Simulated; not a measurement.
Given:

End structure of the (221) surface of RuAl in its 1x1 cell (cut with top plane Al, bottom plane Ru), outermost plane spacing 0.50 Å in the ideal cut:

```yaml
crystal:
  lattice:
    - [4.24774, 0.00000, 0.00000]
    - [2.12387, 6.37160, 0.00000]
    - [0.00000, 0.00000, 27.00000]
  atoms:
    - { symbol: Ru, position: [0.61941, 0.76114, 0.31571] }
    - { symbol: Al, position: [0.23068, 0.53859, 0.32447] }
    - { symbol: Ru, position: [0.83068, 0.33859, 0.34397] }
    - { symbol: Al, position: [0.43992, 0.12006, 0.36106] }
    - { symbol: Ru, position: [0.05485, 0.89009, 0.37104] }
    - { symbol: Al, position: [0.66805, 0.66381, 0.40239] }
    - { symbol: Ru, position: [0.27746, 0.44506, 0.41765] }
    - { symbol: Al, position: [0.88953, 0.22087, 0.43538] }
    - { symbol: Ru, position: [0.49818, 0.00355, 0.45306] }
    - { symbol: Al, position: [0.10939, 0.78112, 0.47048] }
    - { symbol: Ru, position: [0.72092, 0.55808, 0.49144] }
    - { symbol: Al, position: [0.33237, 0.33521, 0.50932] }
    - { symbol: Ru, position: [0.94615, 0.10773, 0.52754] }
    - { symbol: Al, position: [0.55590, 0.88826, 0.54701] }
    - { symbol: Ru, position: [0.16545, 0.66917, 0.56499] }
    - { symbol: Al, position: [0.77880, 0.44249, 0.58292] }
    - { symbol: Ru, position: [0.38923, 0.22163, 0.59999] }
    - { symbol: Al, position: [0.99905, 0.00204, 0.62076] }
    - { symbol: Ru, position: [0.61181, 0.77649, 0.64087] }
    - { symbol: Al, position: [0.22272, 0.55462, 0.65657] }
    - { symbol: Ru, position: [0.83105, 0.33798, 0.67467] }
    - { symbol: Al, position: [0.43948, 0.12121, 0.68874] }
```

Slab: 22 atoms, Al11Ru11, 10.5 Å thick at the start; k 9x6x1, smearing 0.1 eV, dipole-corrected; all atoms relaxed; held to the part of the start's symmetry that mesh and held atoms allow; no spin, no spin-orbit, no U.

Q: Give the surface energy (mean of two unlike faces) at the level PBE.

A: 2.62 J/m²

Q: What work function of the top face does PBE give?

A: 4.57 eV
